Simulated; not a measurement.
A 64-atom cell of (Al,Ga)N started in the zinc blende structure, site fractions Al 0.500, Ga 0.500, short-range order +0.17 in the first shell of the mixed sites (0 is random, a negative value favours unlike neighbours), space group Cm at the end. The mixed sublattice has 32 sites.

The mixing enthalpy is taken against the end members in the zinc blende type (which need not be the stable form of AlN and GaN), relaxed in the same cell and mesh.

Method: PBE (plane waves to 420 eV, PAW). No spin–orbit coupling; PBE gaps are too small against experiment. Its k-point mesh 2×2×2 shifted by 0.5, 0.5, 0.5, Fermi–Dirac width 0.01 eV.

| cell | energy at zero smearing (eV) |
|---|---|
| AlN | -29574.748 |
| GaN | -133373.047 |
| AlGaN2 | -81473.682 |

### Question
Work out the mixing enthalpy per mixed site and the interaction parameter Ω of a regular solution.

### Answer
With x = 16/32 of the second end member, ΔH = [-81473.682 − 16/32 × (-29574.748) − 16/32 × (-133373.047)] / 32 = 7 meV against the separate end members. Ω = ΔH / x(1 − x) = 27 meV.
